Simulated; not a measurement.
```xyz
19
Lattice="3.8942 0.0000 -0.0001 0.0000 3.8940 0.0421 -1.9477 1.2762 27.8178" Properties=species:S:1:pos:R:3 pbc="T T T"
Ga    -0.0001     4.0711     5.2889
Ga     1.9470     2.0373     2.5054
Ga     0.0003     4.0110    10.7962
Ga     1.9473     2.0953     8.0224
Ga     1.9474     2.0259    13.5501
P     -0.0001     2.1432     3.8680
P      1.9468     4.0580     1.1116
P      0.0003     2.0794     9.3764
P      1.9471     4.0580     6.6454
P      0.0002     2.0211    14.8722
P      1.9475     3.9905    12.1471
As    -0.0008     2.0418    20.8652
As     1.9464     3.9845    17.9463
As    -0.0010     2.4323    26.6707
As     1.9464     3.9527    24.0105
Y      1.9464     3.9914    20.8056
Y     -0.0007     2.0404    17.7017
Y      1.9462     4.3856    27.0697
Y     -0.0007     1.9959    23.7102
```

The first 11 atoms are the substrate (GaP-zb), the rest the film (YAs-rs).

Levels used, each named beside its values: PBE (plane waves to 420 eV, PAW); r2SCAN (plane waves to 500 eV, PAW). Geometries and values that name no level are of the first. Spin–orbit coupling is left out; the runs are not spin-polarised; PBE gaps are too small against experiment. Its k-point mesh 8×8×1, Fermi–Dirac width 0.05 eV.

### Question
Describe the bonding at the interfaces and give the barriers.

### Answer
A periodic stack without vacuum, rock-salt YAs (0 0 1) on zinc-blende GaP (0 0 1) (film strained to the substrate, started from cuts of the bulks and a machine-learned relaxation): substrate slab Ga5P6, film As4Y4, surface cells [[1, 0], [1, 1]] and [[1, 0], [1, 1]], film strained by -5.5 and -5.5 %, outermost planes P/P and AsY/AsY as cut, which need not be the usual terminations and can put a slab off its formula.
```
Item                                                                                                             Result
------------------------------------------------------------------------------------------------------  ---------------
interface area                                                                                                  15.2 Å²
period                                                                                                          27.80 Å
gaps between the outermost planes at the two interfaces                                                 2.83 and 1.85 Å
P–Y contacts across the interfaces within 1.22 times the sum of covalent radii                           3, mean 2.85 Å
As–P contacts across the interfaces within 1.22 times the sum of covalent radii                          1, mean 2.43 Å
hole barrier (PBE, at the middle of a substrate layer that carries a field)                                     0.28 eV
electron barrier (PBE, at the middle of a substrate layer that carries a field)                                 1.29 eV
hole barrier (r2SCAN on the PBE geometry, at the middle of a substrate layer that carries a field)              0.37 eV
electron barrier (r2SCAN on the PBE geometry, at the middle of a substrate layer that carries a field)          1.52 eV
slope of the mean potential energy in the substrate                                                      +9.0 MV/cm × e
```
